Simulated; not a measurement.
## Ge (diamond structure), cut as sphere centred on a ring, 38 Ge atoms under an ending of 44 H atoms, 1.20 nm across

Method: PBE (plane waves to 420 eV, PAW).

k-points: zone centre alone; occupations: Fermi-Dirac, 0.020 eV; spin polarisation not allowed. No spin-orbit coupling.

 The relaxation kept the symmetry of its start, so a lower minimum of less symmetry isn't excluded.

Levels round the gap, from the highest filled one. The participation number counts the atoms that a level spreads over, the last column its weight on the outer atoms and the ending.

| level | E (eV) | participation number | weight |
|---|---|---|---|
| filled, level 281 | -0.43 | 35 | 0.47 |
| filled, level 282 | -0.43 | 35 | 0.47 |
| filled, level 283 | -0.36 | 43 | 0.65 |
| filled, level 284 | -0.28 | 39 | 0.62 |
| filled, level 285 | -0.28 | 39 | 0.62 |
| filled, level 286 | -0.09 | 29 | 0.42 |
| filled, level 287 | 0.00 | 40 | 0.58 |
| filled, level 288 | 0.00 | 40 | 0.58 |
| empty, level 289 | 3.21 | 47 | 0.58 |
| empty, level 290 | 3.21 | 47 | 0.58 |
| empty, level 291 | 3.22 | 52 | 0.69 |
| empty, level 292 | 3.32 | 52 | 0.72 |
| empty, level 293 | 3.33 | 33 | 0.54 |
| empty, level 294 | 3.48 | 42 | 0.53 |
| empty, level 295 | 3.48 | 42 | 0.53 |
| empty, level 296 | 3.49 | 34 | 0.54 |
